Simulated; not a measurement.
Reference: CsBr (Fm-3m), PBEsol, rigid bands (plane waves, PAW, scalar-relativistic); axes and stresses refer to this cell.

```xyz
2
Lattice="0.0000 3.5976 3.5976 3.5976 0.0000 3.5976 3.5976 3.5976 0.0000" Properties=species:S:1:pos:R:3 pbc="T T T"
Cs     0.0000     0.0000     0.0000
Br     3.5976     3.5976     3.5976
```

The electron conductivity mass comes out as 0.38 mₑ. The Seebeck coefficient, p-type 1e19 cm⁻³ is 668 μV/K. The band gap is 4.33 eV.

Problem. Change: functional r2SCAN on the same cell. What happens to electron conductivity mass, Seebeck coefficient, p-type 1e19 cm⁻³, band gap?

Solution. electron conductivity mass goes up to 0.39 mₑ; Seebeck coefficient, p-type 1e19 cm⁻³ moves little, to 673 μV/K; band gap goes up to 5.04 eV.

Masses are for dilute carriers at 300 K, harmonic means over directions unless an axis is named. Seebeck coefficients are for the stated density at 300 K, with one relaxation time for all states and whether or not that doping can be reached. Spin-orbit coupling is left out unless a row names it; without it hole values are far off for these elements. 

CsBr (Fm-3m) is not the form stable at room temperature and pressure; it is a metastable, high-pressure, high- or low-temperature or hypothetical form.
